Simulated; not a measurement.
The reference is GaN in the wurtzite structure (space group P6_3mc, No. 186; a = 3.183 Å, c = 5.184 Å).

Method: r2SCAN (PAW, scalar-relativistic without spin-orbit coupling).

For the base:

```
Quantity                             Value
-----------------------------  -----------
Gap character                  direct at Γ
Width of the top valence band      2.85 eV
Band gap                           2.35 eV
Shortest interatomic distance      1.946 Å
```

The change: cell and atoms relaxed at a pressure of 7 GPa.

Task: How does this affect the gap character, width of the top valence band, band gap and shortest interatomic distance?

Result: The gap character remains direct at Γ; the width of the top valence band increases by 0.12 eV (2.85 eV → 2.97 eV); the band gap increases by 0.23 eV (2.35 eV → 2.58 eV); the shortest interatomic distance falls by 0.0212 Å to 1.924 Å.

Load acts through the strain it causes; cell and atoms are relaxed under it. Whether these cells are dynamically stable was not tested. Wurtzite GaN turns to the denser rock-salt phase only at pressures far above 7 GPa; that phase was not computed.
